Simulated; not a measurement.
Start from SnSe (space group Pnma, No. 62).

```cif
data_Se4Sn4
_chemical_formula_sum 'Sn4 Se4'
_space_group_name_H-M_alt 'P 1'
_space_group_IT_number 1
_cell_length_a 11.23008
_cell_length_b 4.11174
_cell_length_c 4.23722
_cell_angle_alpha 90.000
_cell_angle_beta 90.000
_cell_angle_gamma 90.000
loop_
_space_group_symop_operation_xyz
  'x, y, z'
loop_
_atom_site_label
_atom_site_type_symbol
_atom_site_fract_x
_atom_site_fract_y
_atom_site_fract_z
_atom_site_occupancy
Sn1 Sn 0.61668 0.75000 0.57229 1
Sn2 Sn 0.88332 0.25000 0.07229 1
Sn3 Sn 0.38332 0.25000 0.42771 1
Sn4 Sn 0.11668 0.75000 0.92771 1
Se1 Se 0.35902 0.75000 0.98071 1
Se2 Se 0.14098 0.25000 0.48071 1
Se3 Se 0.64098 0.25000 0.01929 1
Se4 Se 0.85902 0.75000 0.51929 1
```

Level of theory: PBEsol-D3(BJ), scalar-relativistic without spin-orbit coupling.

Carriers are added at fixed cell with a uniform background; the Fermi–Dirac width is that of 300 K.

One change was made to it. Results:

| quantity | base | after |
|---|---|---|
| Fermi level relative to the doped band's edge (positive inside the band; to 0.05 eV) | – | +0.65 eV |
| gap between the host's bands | 0.21 eV | 0.10 eV |
| largest internal atomic displacement | – | 0.094 Å |
| gap character | indirect, Γ–Z (83 % along) → Γ–Z (17 % along) | indirect, Γ–Z (83 % along) → Γ–Z (17 % along) |

Q: Which change produced these results?
(A) electrons 2.0×10^21 cm⁻³
(B) holes 2.0×10^21 cm⁻³
(C) electrons 3.0×10^21 cm⁻³

A: C, electrons 3.0×10^21 cm⁻³. For comparison, the largest internal atomic displacement in the other runs: electrons 2.0×10^21 cm⁻³ gives 0.060 Å; holes 2.0×10^21 cm⁻³ gives 0.050 Å.

Carriers are added with a uniform compensating background; total energy and stress of such cells depend on the potential's zero and are not compared; many-body gap narrowing is missing at this level. Whether these cells are dynamically stable was not tested. The D3 term's C6 switches between coordination references near this geometry, which can add small steps to energies. The zero or small gap of SnSe can change with the level of theory.
